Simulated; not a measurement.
Functionals compared on OH on the 1x1 (100) surface of rock-salt MgO (cut with top plane Mg + O), one in a 2x2 cell, started at the site 'top O', in the program (plane waves, PAW). The structure was relaxed with PBE; the other rows are single points on it, each with its references at the same level. Cutoff 420 eV (500 eV for r2SCAN). The points keep PBE's geometry, so the relaxation of a polaron and the settling of charge on one site are left out. All four functionals used the mesh 3x3x1.

Host crystal: rock-salt MgO, with a band gap (PBE, scalar-relativistic without spin-orbit coupling).

Set-up: 34 atoms, 6.4 Å thick at the start under the adsorbate (thin: gaps and levels are the slab's own); mesh 3x3x1; 0.01 eV smearing; dipole correction on; 16 atoms held, the rest relaxed; start symmetry kept, larger cells not searched; spin-polarised, ending with about 1.0 μB a cell; orders that need a larger cell were not tried, no spin-orbit, no U, no dispersion correction. It is one chosen start, not shown to be the lowest state of the adsorbate. These notes are the PBE run's. RPBE: The program's check for a lower electronic state was not made. r2SCAN: The program's check for a lower electronic state was not made. HSE06: The program's check for a lower electronic state was not made. Adsorption energies are against H2O(g) − ½ H2(g). A negative adsorption energy means that the adsorbate is more stable on the surface than in its reference.

```json
[
 {"functional": "PBE", "adsorption energy (eV)": "1.95", "magnetic moment of the cell (μB)": "1.00"},
 {"functional": "RPBE", "adsorption energy (eV)": "2.01", "magnetic moment of the cell (μB)": "1.00"},
 {"functional": "r2SCAN", "adsorption energy (eV)": "1.84", "magnetic moment of the cell (μB)": "1.00"},
 {"functional": "HSE06", "adsorption energy (eV)": "___", "magnetic moment of the cell (μB)": "1.00"}
]
```

**Question.** Fill in the missing entries.

**Answer.** 
- HSE06, adsorption energy (eV): 2.19

The program is a code for electronic structure.
